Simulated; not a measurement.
Lattice thermal conductivity (direction average) of GaAs (zinc blende, F-43m) from the phonon Boltzmann equation with three-phonon and isotope scattering, DFT at the PBEsol level; third-order constants from a 54-atom supercell out to 5.2 Å, harmonic mesh 6×6×6, k mesh 6×6×6, scattering mesh 15×15×15. Dynamical quadrupoles are not included, which affects long acoustic waves in this non-centrosymmetric crystal.

```csv
T (K),κ (W/m/K)
200,63.6
250,49.5
300,40.7
400,30.2
500,24.1
600,20.0
800,15.0
1000,?
```

**Question.** Fit a power law y = A x^b to κ (y) against T (x) over the rows shown, predict the withheld row, and say how far to trust it.

**Answer.** With u = ln x and v = ln y, the means are 5.973 and 3.436, Σ(u−ū)(v−v̄) = -1.533 and Σ(u−ū)² = 1.476, so the slope is -1.04 and the intercept 9.639. The largest residual of the fit is 0.98. At x = 1000 it predicts 11.8; the computed value is 12.1, so the extrapolation misses by -0.3 (-2.7 %). The form of the fit is imposed, not derived, and one withheld row is a single test of it.

Supercell, cutoff and meshes were set by a common rule and not converged for this crystal in particular.

The crystal is held in this phase throughout; melting and phase transitions are not modelled.
